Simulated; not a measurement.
Output of an unnamed-code run (abridged):

```
WARN output.stress: scf.convergence.dr2_threshold = 1e-7 eV (the SCF's general default) is looser than the 4e-10 eV advised for a printed stress (1e-10 eV for …
WARN output.stress: scf.exx.energy_threshold = 1e-6 eV is looser than the 4e-8 eV advised for a stress under a hybrid functional (1e-8 eV for each atom of the …
Pseudopotentials: kind: paw
Pseudopotential: Sn, paw, valence charge 14
Pseudopotential: O, paw, valence charge 6
Crystal: 4 atoms, lattice volume = 71.077 Å³
Basis set: ecut = 420 eV, 1409 PW (Γ), exchange–correlation on 54×54×72 points (8 copies of the dense FFT grid, shifted against one another)
Bands: 24, of which v1, the nominal top of the filled ones, is band 20 counted from 1 (19 counted from 0)
Symmetry: 1 space group operations
Space group: P1 (ITA 1), of the structure as read, at distance tolerance 4.1e-5 Å
k-points: 24 of 48 (time reversal used)
PAW frozen core: Sn, regenerated for the run's functional, and the local potential with it
PAW frozen core: O, regenerated for the run's functional, and the local potential with it
Initial density: superposition of atomic densities (neutral atoms: chi_scale 0, normalization atom), corrected by the library's trained network
Initial wavefunctions: pseudopotential atomic-orbital guess
Eigensolver: davidson
Functional: x = pbe(κ = 0.804, μ = 0.2195149727645171), c = pbe(β = 0.06672455060314922), warm-up for x = 0.75 pbe(κ = 0.804, μ = 0.2195149727645171) + 0.25 exact, c = pbe(β = 0.06672455060314922)
   [... inner SCF lines left out ...]
SCF 1 stopped early in 4 iterations: F = -13183.362831 eV  dr2 = 1.35e-5
Functional: x = 0.75 pbe(κ = 0.804, μ = 0.2195149727645171) + 0.25 exact, c = pbe(β = 0.06672455060314922)
Exchange kernel: α = 0.2500, full range, Wigner–Seitz truncation, v(0) = 7765.7038 eV·Å³, q-mesh 4×4×3, nearest image of the exchange supercell L = 14.66 Å, …
SCF 2 stopped early in 8 iterations: F = -13189.579190 eV  dr2 = 5.02e-6
hybrid outer 1: dexx = +2.521e-2 eV, tail = 1.44e-4 eV
Exchange kernel: α = 0.2500, full range, Wigner–Seitz truncation, v(0) = 7765.7038 eV·Å³, q-mesh 4×4×3, nearest image of the exchange supercell L = 14.66 Å, …
SCF 3 converged in 7 iterations: F = -13189.578425 eV  dr2 = 1.23e-9
hybrid outer 2: dexx = +3.668e-6 eV, tail = 8.28e-8 eV, Δε = 3.95e-3 eV (about 1.33e-4 eV left of the loop's levels), ΔF = 3.16e-2 eV/Å (tail 4.83e-3)
Exchange kernel: α = 0.2500, full range, Wigner–Seitz truncation, v(0) = 7765.7038 eV·Å³, q-mesh 4×4×3, nearest image of the exchange supercell L = 14.66 Å, …
SCF 4 converged in 2 iterations: F = -13189.578424 eV  dr2 = 5.78e-10
hybrid outer 3: dexx = +5.271e-9 eV, tail = 1.32e-9 eV, Δε = 4.54e-5 eV (about 6.11e-6 eV left of the loop's levels), ΔF = 2.56e-4 eV/Å (tail 3.18e-4)
hybrid SCF converged: 3 outer / 17 inner (+4 warm-up), last move |dexx| = 5.27e-9 eV, tail = 1.32e-9 eV
Stability not checked (fock_operator)
Free energy (F): -13189.578424 eV
Frozen-core exchange: fock
Harris-Foulkes:  -13189.578424 eV  (|F-HF|=3.89e-10)
Internal energy: -13189.578424 eV  (E = F + TS)
E sigma→0 (E₀):  -13189.578424 eV
Fermi energy:    10.017030 eV
--- Per-component energies (eV) ---
  E_band       = -284.277755
  E_kinetic    = 724.338278
  E_local      = -2688.885204  (includes V_loc(G=0)·N_el)
  E_nonlocal   = 28.003013
  E_hartree    = 1456.237723
  E_xc         = -699.132310
  E_vxc        = -293.341771  (∫ρ·V_xc dr)
  E_exx        = -127.967544  (= α·E_x^exact, valence–valence)
  E_paw        = -8682.763483  (= ΣΔE_a)
  E_vpaw       = -710.937176  (= ΣTr[D̂ρ^β])
  E_aug_tail   = 0.004785  (compensation charges beyond the density's cutoff)
  E_ewald      = -3199.907720
  E_core_change = 0.494040  (= ΣΔE_core)
  E_smearing   = -0.000000  (= −TS)
  E_closure    = 0.000000  (closes the sum)
  Σ components = -13189.578424   (vs F -13189.578424, Δ=1.82e-12)
--- Forces (eV/Å), atoms counted from 1 ---
  atom   1  Sn     0.03590523     0.18772359    -0.42099564
  atom   2  Sn     0.02114277    -0.06129885     0.84557452
  atom   3  O     -0.19155799    -0.17815401    -0.40844645
  atom   4  O      0.13450894     0.05173368    -0.01613567
  max |Σ_I F_I| component: 4.42e-6 eV/Å
--- Stress (GPa, compression-positive) ---
       -1.188733       0.002764       0.107515
        0.002764      -2.519609       0.378422
        0.107515       0.378422      -2.076802
  P = ⅓ Tr σ = -1.9284 GPa (-19.284 kbar)
  The stress holds the Pulay correction. Without it, at fixed plane waves, as pw.x and ABINIT print it: P = -2.2969 GPa
--- Band table (eV; the first three rows and the last of 24) ---
  k-point 0: bands = ["-15.1548", "-14.7355", "-14.7065", "-14.6816", "-14.6733", "-14.6388", "-14.6144", "-14.5671", "-14.5511", "-14.5234", "-13.1133", "-10.8242", "-0.1484", "1.5862", "2.4217", "2.5977", "4.4175", "4.7261", "5.4006", "8.7872", [...]
  k-point 1: bands = ["-15.1457", "-14.7524", "-14.7146", "-14.6749", "-14.6614", "-14.6261", "-14.6067", "-14.5771", "-14.5630", "-14.5294", "-13.0859", "-10.8216", "-0.9456", "1.7030", "2.5107", "3.4740", "4.3485", "5.4028", "6.3808", "6.9302", [...]
  k-point 2: bands = ["-15.1542", "-14.7395", "-14.7083", "-14.6824", "-14.6696", "-14.6370", "-14.6153", "-14.5659", "-14.5510", "-14.5231", "-13.1135", "-10.8237", "-0.1518", "1.6187", "2.4094", "2.5589", "4.4285", "4.7411", "5.4002", "8.7795", [...]
  k-point 23: bands = ["-15.0938", "-14.9479", "-14.6957", "-14.6837", "-14.6535", "-14.6388", "-14.5936", "-14.5751", "-14.5545", "-14.5093", "-12.3223", "-11.3750", "-0.0190", "0.8934", "2.3178", "3.4548", "3.6147", "4.6156", "5.4921", "7.3101", [...]
```

The structure:

```
CELL_PARAMETERS angstrom
      3.81370     0.00000     0.00000
      0.00000     3.81370     0.00000
      0.00000     0.00000     4.88691
ATOMIC_POSITIONS crystal
  Sn 0.99942 0.49014 0.23622
  Sn 0.49885 0.00336 0.75788
  O  0.50405 0.50601 0.00927
  O  0.99768 0.00049 0.99662
```

### Question
What input produced this log?

### Answer
Other spellings and defaults could give the same log, and not every line can be read from it. The input that was run (DFT, PBE0, plane waves, default PAW files made with PBE):

Unnamed-code input:
```yaml
crystal:
  lattice:
    - [3.813700, 0.000000, 0.000000]
    - [0.000000, 3.813700, 0.000000]
    - [0.000000, 0.000000, 4.886910]
  atoms:
    - { symbol: Sn, position: [-0.000584, 0.490137, 0.236225] }
    - { symbol: Sn, position: [0.498854, 0.003361, 0.757880] }
    - { symbol: O, position: [0.504047, 0.506010, 0.009273] }
    - { symbol: O, position: [-0.002318, 0.000492, -0.003378] }
basis:
  ecutwfc: 420.0
kpoints:
  mp_grid:
    grid: [4, 4, 3]
    shift: [0.5, 0.5, 0.5]
hamiltonian:
  xc: pbe0
  pseudopotentials:
    kind: paw
scf:
  occupations:
    method: gaussian
    width: 0.02
output:
  forces: true
  eigenvalues: true
  stress: true
```

The starting cell comes from a database of computed structures (which also holds hypothetical and non-ambient phases and stackings), without a prior relaxation at this level. Its atoms were displaced at random from the sites of space group no. 129. The unnamed code's pressure includes its estimate of the finite-basis (Pulay) stress. A band gap taken from this run's k-points is not converged in the mesh: another mesh or the band path of this cell gives a smaller one.

The unnamed code is a program for electronic structure.
